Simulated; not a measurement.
Start of a relaxation of cubic perovskite CsPbBr3, (001) cell, strained to CsSnBr3 -3.0% (CsPbBr3 held in this type, which need not be the stable form; untilted and non-polar, as the cell's symmetry holds it, where a distortion can lie lower; held in plane at the lattice of CsSnBr3 strained by -3 %):

```xyz
5
Lattice="5.7133 0.0000 0.0000 0.0000 5.7133 0.0000 0.0000 0.0000 6.2007" Properties=species:S:1:pos:R:3 pbc="T T T"
Cs     0.0000     0.0000     0.0000
Br     2.8567     2.8567     0.0000
Pb     2.8567     2.8567     3.1003
Br     2.8567     0.0000     3.1003
Br     0.0000     2.8567     3.1003
```

These are PBE (plane waves to 420 eV, PAW) values and carry that method's errors. Spin–orbit coupling is left out. Its k-point mesh 6×6×5, Fermi–Dirac width 0.01 eV.

Held fixed: cell quantities a, b, angles; free forces relaxed under 0.01 eV/Å.

Q: What does it relax into, and how much energy is released?

A: The energy falls by 0.006 eV, and the end has space group P4/mmm, which the start had and the run cannot lower.

```xyz
5
Lattice="5.7133 0.0000 0.0000 0.0000 5.7133 0.0000 0.0000 0.0000 6.0991" Properties=species:S:1:pos:R:3 pbc="T T T"
Cs     0.0000     0.0000     0.0000
Br     2.8567     2.8567     0.0000
Pb     2.8567     2.8567     3.0496
Br     2.8567     0.0000     3.0496
Br     0.0000     2.8567     3.0496
```
